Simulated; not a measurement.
Results of r²SCAN0 (plane waves, PAW) for SnSe (Cmcm, No. 63, 4 atoms in the cell; start mp-2168; a measured phase of this formula has another space group).

Numerical settings: plane-wave cutoff 520 eV, 6×6×6 k mesh, Fermi–Dirac smearing 0.01 eV, scalar-relativistic PAW data made under PBE.

Cell (relaxed at this level):

```cif
data_Se2Sn2
_chemical_formula_sum 'Sn2 Se2'
_space_group_name_H-M_alt 'P 1'
_space_group_IT_number 1
_cell_length_a 6.37769
_cell_length_b 6.37769
_cell_length_c 4.25336
_cell_angle_alpha 90.000
_cell_angle_beta 90.000
_cell_angle_gamma 141.011
loop_
_space_group_symop_operation_xyz
  'x, y, z'
loop_
_atom_site_label
_atom_site_type_symbol
_atom_site_fract_x
_atom_site_fract_y
_atom_site_fract_z
_atom_site_occupancy
Sn1 Sn 0.12915 0.87085 0.25000 1
Sn2 Sn 0.87085 0.12915 0.75000 1
Se1 Se 0.35120 0.64880 0.25000 1
Se2 Se 0.64880 0.35120 0.75000 1
```

Problem. Predict the band gap, smallest direct gap on the k points sampled and Γ–Γ gap.

Solution. 
- band gap = 1.37 eV (on the SCF k mesh)
- smallest direct gap on the k points sampled = 1.65 eV
- Γ–Γ gap = 5.61 eV

Note: the relaxation could not lower the start's symmetry, so the cell can be a saddle point above a distorted one; the cell has widely spaced layers and the level no dispersion term, so their spacing and the moduli can rest on weak binding.

Spin–orbit coupling is not included.

The computed numbers hold no vibrational or temperature effects.

It cost very roughly 70 core-minutes of CPU time.

A start named mp-… is a Materials Project structure, which need not be a measured phase.
